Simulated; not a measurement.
## Computed paths: Pt vacancy in Cu3Pt (Pm-3m), neutral cell

Consider Pt vacancy in Cu3Pt (Pm-3m), neutral cell. Computed with PBE, PAW (plane waves to 420 eV).

Settings: 32 host sites, the relaxed PBE lattice, a 2×2×2 k-point mesh shifted by half a step, smearing 0.10 eV, spin-restricted, no image-charge correction. Static, classical nuclei. Spin-orbit coupling is left out. Forms of the defect that were not tried may lie lower.

Barriers: single points on a 4×4×4 k-point mesh shifted by half a step at the bands' geometries.

```
Route                                                                              Start site over the lowest site run (eV)  Hop (Å)  Forward barrier (eV)  Backward barrier (eV)                                 Neighbours at the start                              Neighbours at the saddle                        Saddle order  Forward, on the band's own sampling (eV)
---------------------------------------------------------------------------------  ----------------------------------------  -------  --------------------  ---------------------  ------------------------------------------------------  ----------------------------------------------------  ----------------------------------  ----------------------------------------
Cu moves across to the other sublattice, leaving an antisite beside a new vacancy                                      0.06     2.57                  0.65                   0.71  4 Cu at 2.59, 4 Cu at 2.66; 2 Pt at 2.64, Pt at 2.68 Å  4 Cu at 2.39, Cu at 2.89, Cu at 2.90; 2 Pt at 2.87 Å  not checked, on a symmetry element                                      0.68
```

Paths come from nudged elastic bands with a climbing image.  A band can be held on a symmetry element, so unchecked saddle points there may be too high.

The whole set of runs took around 1.7 core-hours (rough).
